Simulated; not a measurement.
KNbO₃ (model structure, started from the tetragonal perovskite type, P4mm, No. 99, 5 atoms in the cell; like a known high-temperature phase) was calculated with r²SCAN (PAW).

Settings: plane-wave cutoff 560 eV, 8×8×8 k mesh, Fermi–Dirac smearing 0.01 eV, no spin polarisation, scalar-relativistic PAW data made under PBE.

Cell (relaxed at this level):

```cif
data_KNbO3
_chemical_formula_sum 'Nb1 K1 O3'
_space_group_name_H-M_alt 'P4mm'
_space_group_IT_number 99
_space_group_name_Hall 'P 4 -2'
_cell_length_a 3.97508
_cell_length_b 3.97508
_cell_length_c 4.11004
_cell_angle_alpha 90.000
_cell_angle_beta 90.000
_cell_angle_gamma 90.000
loop_
_atom_site_label
_atom_site_type_symbol
_atom_site_symmetry_multiplicity
_atom_site_Wyckoff_symbol
_atom_site_fract_x
_atom_site_fract_y
_atom_site_fract_z
_atom_site_occupancy
Nb1 Nb 1 b 0.50000 0.50000 0.45276 1
K1 K 1 a 0.00000 0.00000 0.93545 1
O1 O 1 b 0.50000 0.50000 0.90126 1
O2 O 2 c 0.00000 0.50000 0.40826 1
```

Task: What does this level give for the band gap and smallest direct gap on the k points sampled?

Result: 
- band gap = 2.01 eV
- smallest direct gap on the k points sampled = 2.91 eV

Note: held by symmetry at 0 K, a high-temperature phase can be a saddle point.

Spin–orbit coupling is not included.

A model structure was made by putting elements into a prototype or built by hand; here it ended with the formula and space group of a phase in our tables.
